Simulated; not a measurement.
Terminations of the (111)B surface of zinc-blende InSb (Sb plane on top), measured from the surface '2x2 with 3 H on 4 top atoms'. Atoms come from or go to: Al: fcc Al, Cl: ½ Cl2(g), H: ½ H2(g), In: tetragonal indium, Mg: hcp Mg, N: ½ N2(g), O: ½ O2(g), Sb: rhombohedral Sb, Si: silicon. ΔE is the energy of forming the row's surface from that one (negative: more stable at these reservoirs); the vacuum level's shift is aligned on the shared bottom. No zero-point or thermal terms. These are constructed structures in small cells; real faces may alloy, dewet or reconstruct in larger ones, and not all known structures of the face are among them. Slabs of about 16 Å with all that they carry, Fermi-Dirac smearing of 0.025 eV. Bottom of the slabs: H caps. Relaxed from the named starts with such symmetry as they have, on meshes of like density; energies extrapolated to zero smearing; no spin-orbit coupling, no U. Spin-polarised runs, if any, are marked in brackets, and their order is one that fits the cell; the others ran without spin. Where a second, spin-polarised start was run, the lower counts. A dash marks a value that is undefined for that row (no clear gap, or no work function of a gapped slab) or was not read reliably on its mesh.

All values below come from PBE (plane waves to 420 eV, PAW).

| surface | atoms added per 1x1 | ΔE per 1x1 (eV) | slab gap (eV) | shift of the vacuum level (eV) | work function (eV) |
|---|---|---|---|---|---|
| 2x2 with 3 OH on 4 top atoms | +0.75 O | -1.62 | – | 0.46 | – |
| 2x2 Al adatom at T4 (3 Al–Sb bonds formed) | +0.25 Al, -0.75 H | 0.21 | – | 0.00 | – |
| 2x2 Sb adatom at T1 | -0.75 H, +0.25 Sb | (withheld) | – | 0.09 | – |
| 2x2 In adatom at H3 | -0.75 H, +0.25 In | 0.11 | – | -0.20 | – |
| 2x2 In adatom at T4 | -0.75 H, +0.25 In | 0.13 | – | -0.12 | – |
| 2x2 with 3 Cl on 4 top atoms | +0.75 Cl, -0.75 H | -0.95 | – | 1.30 | – |
| 2x2 Si adatom at H3 [spin start, no net moment] | -0.75 H, +0.25 Si | 0.38 | – | 0.50 | – |
| 2x2 Mg adatom at H3 [spin, 1.0 μB a cell] | -0.75 H, +0.25 Mg | 0.08 | – | -0.29 | – |
| NH2 on every top atom [spin start, no net moment] | +1.25 H, +1 N | -0.30 | – | -0.98 | – |
| 2x2 with 3 H on 4 top atoms | none | 0.00 | 0.21 | 0.00 | – |
| 2x2 with 2 H on 4 top atoms [spin start, no net moment] | -0.25 H | 0.10 | – | 0.43 | 5.11 |
| 2x2 Sb adatom at H3 (3 In–Sb bonds broke) | -0.75 H, +0.25 Sb | 0.15 | – | -0.17 | – |

Question: Complete the blanks.

Answer: 
- 2x2 Sb adatom at T1, ΔE per 1x1 (eV): 0.57
